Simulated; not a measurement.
Bader charge (e) of the atoms of the slab's upper half, from the top down, for a constructed model of the (110) surface of bcc W, a layer of Ti in place of the second plane (bottom of the slab: a bare face, its two planes held).

Calculation: PBE (plane waves to 420 eV, PAW).

Slab: 6 atoms, 11.2 Å thick at the start with caps and adatoms (thin: gaps and levels are the slab's own); k 14x14x1, smearing 0.1 eV, dipole-corrected; 2 atoms held, the rest relaxed; held to the start's symmetry, so lower structures may exist; no spin, no spin-orbit, no U. In PBE it is, or lies within 0.01 eV a 1x1 cell of, the lowest of the 2 structures of its composition computed so far; subsurface sites and larger cells were not tried.

```json
[
 {"atom": "W6", "depth (Å)": "0.00", "Bader charge (e)": "-0.53"},
 {"atom": "Ti5", "depth (Å)": "2.17", "Bader charge (e)": "0.97"},
 {"atom": "W4", "depth (Å)": "4.46", "Bader charge (e)": "-0.43"}
]
```
